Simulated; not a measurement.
**PbSe: response to strain**

Base system: PbSe in the rock salt structure (space group Fm-3m, No. 225; a = 6.041 Å). Axes: x, y, z lie along the cube axes.

Strains are applied to the cell and any free atomic positions relax; under biaxial strain the out-of-plane vector relaxes too.

The values are results of DFT with LDA, PAW potentials and a 420 eV plane-wave cutoff, no spin-orbit coupling, not measurements.

Candidates:
(a) biaxial strain −1.25 %, plane normal [111], relaxed out of plane
(b) biaxial strain +0.83 %, plane normal [111], relaxed out of plane
(c) biaxial strain −0.42 %, plane normal [111], relaxed out of plane
(d) biaxial strain +2.08 %, plane normal [111], relaxed out of plane
(e) biaxial strain −2.50 %, plane normal [111], relaxed out of plane

Notes on the quantities. energy relative to the base: free energy F.

Task: Order them by energy relative to the base, highest first.

Result: (e) biaxial strain −2.50 %, plane normal [111], relaxed out of plane (+8.3 meV/atom), (d) biaxial strain +2.08 %, plane normal [111], relaxed out of plane (+5.4 meV/atom), (a) biaxial strain −1.25 %, plane normal [111], relaxed out of plane (+2.0 meV/atom), (b) biaxial strain +0.83 %, plane normal [111], relaxed out of plane (+0.9 meV/atom), (c) biaxial strain −0.42 %, plane normal [111], relaxed out of plane (+0.2 meV/atom)

The mesh was chosen for an insulator and is coarse for the gapless case. No phonon test of stability was made. All final runs are without spin polarisation.
